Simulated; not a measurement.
# CdI2 under a change: tensor shear ε_xz = +0.86 %

Start from CdI$_{2}$ in the CdI2 type structure (space group P-3m1, No. 164; a = 4.2422 Å, c = 6.8225 Å; layered, stacked along the Cartesian z axis). Axes: x lies along a and z along c of the hexagonal cell.

The change: a pure shear with ε_xz = ε_zx = 0.0086, atoms relaxed at fixed cell.

Calculations: PBE-D3(BJ) (PAW; 420 eV plane waves; no spin-orbit coupling). Γ-centred 9×9×5 mesh, Fermi–Dirac width 0.05 eV.

```tsv
quantity	base	changed	shift
volume per atom	35.44 Å³	35.44 Å³	0.00 Å³
energy relative to the base (free energy F)	0 meV/atom	+0.2 meV/atom	+0.2 meV/atom
pressure (mean of the normal stresses, compression positive)	0.00 GPa	0.01 GPa	+0.01 GPa
band gap	2.30 eV	2.28 eV	-0.02 eV
gap character	–	indirect, k = (0.111, -0.111, -0.200) in the run's primitive reciprocal basis → k = (0.444, 0, -0.400) in the run's primitive reciprocal basis	–
smallest direct gap	2.57 eV	2.57 eV	0.00 eV
largest internal atomic displacement	–	0.019 Å	–
stress (xx, yy, zz, yz, xz, xy; compression positive)	–	(0.01, 0.01, 0.01, -0.01, -0.09, 0.02) GPa	–
```

Final structure:

```yaml
crystal:
  lattice:
    - [4.24216, 0.00000, 0.03648]
    - [-2.12108, 3.67382, -0.01824]
    - [0.05867, 0.00000, 6.82248]
  atoms:
    - { symbol: Cd, position: [0.00000, 0.00000, 0.00000] }
    - { symbol: I, position: [0.32884, 0.66685, 0.25354] }
    - { symbol: I, position: [0.67116, 0.33315, 0.74646] }
```

Cost of the whole job for the changed cell (relaxation, final SCF and bands): around 2.7 core-minutes (rough).

With I present, leaving out spin-orbit coupling can change the band edges. The cells carry an imposed strain or load. No phonon test of stability was made. k-point labels follow each cell's own Brillouin zone.
